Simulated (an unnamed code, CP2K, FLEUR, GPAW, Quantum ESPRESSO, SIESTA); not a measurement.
**Code comparison for a sheet of SnSe₂ (3 atoms in the cell)**

Self-consistent single point, at a second geometry (lattice scaled in the plane by 0.98). First geometry:

```yaml
crystal:
  lattice:
    - [3.81246, 0.00000, 0.00000]
    - [-1.90623, 3.30169, 0.00000]
    - [0.00000, 0.00000, 17.09974]
  atoms:
    - { symbol: Sn, position: [0.99910, 0.98688, 0.50141] }
    - { symbol: Se, position: [0.33572, 0.67534, 0.58580] }
    - { symbol: Se, position: [0.66518, 0.33778, 0.41279] }
```

Shared settings, as the unnamed code writes them: kpoints.mp_grid.grid = 5 5 1; scf.occupations.method = gaussian; scf.occupations.width = 0.0073 Ry. Potentials and cutoffs stand in the table.

```json
[
 {"code": "CP2K", "model": "PBE, GPW, DZVP-MOLOPT-SR-GTH basis, GTH-PBE potentials (GTH_POTENTIALS)", "ΔF from the first geometry (meV/atom)": "64.6", "largest force (eV/Å)": "2.441", "gap on the mesh (eV)": "1.269", "cutoff": "grid 400 Ry"},
 {"code": "FLEUR", "model": "PBE, all-electron FLAPW (FLEUR, film geometry), scalar-relativistic valence", "ΔF from the first geometry (meV/atom)": "62.1", "largest force (eV/Å)": "2.293", "gap on the mesh (eV)": "1.303", "cutoff": "Kmax 3.5 1/bohr"},
 {"code": "Quantum ESPRESSO", "model": "PBE, GBRV 1.5 ultrasoft (PBE) pseudopotentials", "ΔF from the first geometry (meV/atom)": "56.0", "largest force (eV/Å)": "2.232", "gap on the mesh (eV)": "1.255", "cutoff": "40 Ry"},
 {"code": "unnamed code", "model": "PBE, default PAW files", "ΔF from the first geometry (meV/atom)": "55.6", "largest force (eV/Å)": "2.218", "gap on the mesh (eV)": "1.267", "cutoff": "default"},
 {"code": "GPAW", "model": "PBE, GPAW PAW datasets PBE (gpaw-data 1.0.1)", "ΔF from the first geometry (meV/atom)": "54.2", "largest force (eV/Å)": "2.192", "gap on the mesh (eV)": "–", "cutoff": "550 eV"},
 {"code": "SIESTA", "model": "GGA PBE, numerical atomic orbitals DZP, PseudoDojo PBE standard norm-conserving potentials (rewritten from UPF to PSML)", "ΔF from the first geometry (meV/atom)": "82.8", "largest force (eV/Å)": "2.936", "gap on the mesh (eV)": "1.360", "cutoff": "grid 350 Ry"}
]
```

Size of the force on each atom (eV/Å): Sizes of forces hide their directions.

| code | Sn1 | Se2 | Se3 |
|---|---|---|---|
| CP2K | 1.020 | 2.441 | 1.661 |
| FLEUR | 1.010 | 2.293 | 1.534 |
| Quantum ESPRESSO | 0.983 | 2.232 | 1.483 |
| unnamed code | 0.978 | 2.218 | 1.472 |
| GPAW | 0.981 | 2.192 | 1.443 |
| SIESTA | 1.054 | 2.936 | 2.171 |

A dash marks a value that a program does not give, or that is left out as unsure.

No gap is tabulated for GPAW: it is not read from that output, or partly filled or unconverged empty levels leave it unsure.

Gaps are read on the mesh.

The spread over the programs that give each value: ΔF from the first geometry within 28.6 meV/atom; largest force within 0.744 eV/Å; gap on the mesh within 0.105 eV.

CP2K and SIESTA use small atom-centred bases, whose incompleteness enters pressures, forces and empty levels differently from a plane-wave cutoff. FLEUR treats all electrons, but the usual bases taken here (sphere radii, linearisation, local orbitals, empty states) were not tested for convergence, so the values are no reference for the others. In the force vectors, CP2K (by 0.225) and SIESTA (by 0.720) lie more than 0.08 eV/Å from the median of the plane-wave programs.

The starting cell was generated: these elements placed on a structure prototype, without a prior relaxation; it need not be a known phase or ordering of this composition. Its atoms were displaced at random. For this run, on top of that: lattice scaled in the plane by 0.98.

Left out of this page: ABINIT (with a known weakness of the program).

Keys are those of the unnamed code.
